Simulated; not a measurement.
## How the band gap of MgF2 (within 0.1 Å of P4₂/mnm, No. 136, 6 atoms in the cell; start mp-1072956) moves with the method

No measured value is used here.

```tsv
level (code)	value (eV)
LDA	…
PBEsol	6.89 (direct)
r²SCAN	7.98 (direct)
HSE06	9.38 (direct)
PBE0	…
r²SCAN0	10.72 (direct)
G0W0@PBEsol	11.85 (direct)
```

Task: Fill in the missing entries.

Result: 
- LDA, value (eV): 6.73 (direct)
- PBE0, value (eV): 10.15 (direct)

Computed values are for a static lattice.  Values are at the PBEsol cell. Cutoffs and k meshes differ between the levels. The program's density-functional and Hartree–Fock values are scalar-relativistic unless marked +SOC, with PAW data made under PBE.

A start named mp-… is a Materials Project structure, which need not be a measured phase.
